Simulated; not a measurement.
What tensor shear ε_xy = −2.28 % does to Cs2AgBiBr6

Take Cs2AgBiBr6 (space group Fm-3m, No. 225; a = 11.477 Å) as the base. Axes: x, y, z lie along the cube axes.

Modification: a pure shear with ε_xy = ε_yx = -0.0228; the atoms relax in the strained cell.

Level of theory: PBE, without spin-orbit coupling. Settings: 5×5×5 k-points, 0.05 eV Fermi–Dirac smearing.

| quantity | base | changed | shift |
|---|---|---|---|
| volume per atom | 37.79 Å³ | 37.77 Å³ | -0.02 Å³ |
| space group | Fm-3m (No. 225) | Immm (No. 71) | – |
| shortest interatomic distance | 285.4 pm | 285.3 pm | -0.04 pm |
| energy relative to the base (free energy F) | 0 meV/atom | +1.6 meV/atom | +1.6 meV/atom |
| pressure (mean of the normal stresses, compression positive) | 0.00 GPa | 0.02 GPa | +0.02 GPa |
| band gap | 1.32 eV | 1.30 eV | -0.027 eV |
| gap character | – | indirect, T → R | – |
| smallest direct gap | 2.30 eV | 2.25 eV | -0.05 eV |
| electron mass | 0.35 mₑ along k, 0.26 mₑ across (at L) | 0.35 mₑ along k, 0.26 mₑ across (at L) | – |
| largest internal atomic displacement | – | 0.024 Å | – |
| stress (xx, yy, zz, yz, xz, xy; compression positive) | – | (0.03, 0.03, 0.00, 0.00, 0.00, 0.31) GPa | – |

Final structure:

```
Cs2AgBiBr6
1.0
   -0.13084     5.73848     5.73848
    5.73848    -0.13084     5.73848
    5.60765     5.60765     0.00000
Cs Ag Bi Br
2 1 1 6
Direct
  0.25176   0.25176   0.24824
  0.74824   0.74824   0.75176
  0.50000   0.50000   0.50000
  0.00000   0.00000   0.00000
  0.75069   0.24931   0.25342
  0.24931   0.75069   0.74658
  0.24931   0.75069   0.25342
  0.75069   0.24931   0.74658
  0.25141   0.25141   0.74859
  0.74859   0.74859   0.25141
```

Spin-orbit coupling, missing from the scalar runs, can matter with Bi. Masses are band curvatures over ±0.01 Å⁻¹ around the edge. Along k means along the line from Γ to the band edge. No phonon test of stability was made. k-point labels follow each cell's own Brillouin zone.
